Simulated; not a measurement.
Start from GaN in the zinc blende structure (space group F-43m, No. 216; a = 4.549 Å). Axes: x, y, z lie along the cube axes.

The change: biaxial strain +0.59 %, plane normal [001], relaxed out of plane (Cartesian); in-plane vectors clamped, the third vector and the atoms free.

Levels (PAW): PBE (420 eV, scalar-relativistic without spin-orbit coupling); PBE+SOC (420 eV, with spin-orbit coupling).

The geometry is relaxed with PBE.

| Property | Result |
|---|---|
| PBE hole mass | 0.14 mₑ out of plane, 0.89 mₑ in plane (at Γ) |
| PBE valence-band top at Γ | 0.00, -0.05, -0.05 eV |
| PBE pressure | -0.96 GPa |
| PBE gap character | direct at Γ |

Problem. What does PBE+SOC give at this geometry for the hole mass, valence-band top at Γ, pressure and gap character?

Solution. The hole mass changes from 0.14 mₑ out of plane, 0.89 mₑ in plane (at Γ) to 0.14 mₑ out of plane, 0.87 mₑ in plane (at Γ); the valence-band top at Γ (three highest Kramers pairs, from the VBM) changes from 0.00, -0.05, -0.05 eV to 0.00, -0.05, -0.06 eV; the pressure is nearly the same (-0.96 GPa against -0.98 GPa); the gap character remains direct at Γ.

Single points use the geometry relaxed with PBE. The spin-orbit shifts are approximate. Effective masses come from finite differences of ±0.01 Å⁻¹. Stability against distortions was not tested. This is not the structure that GaN has at room temperature and ambient pressure. Labels are those of the standard path for the cell's own space group.
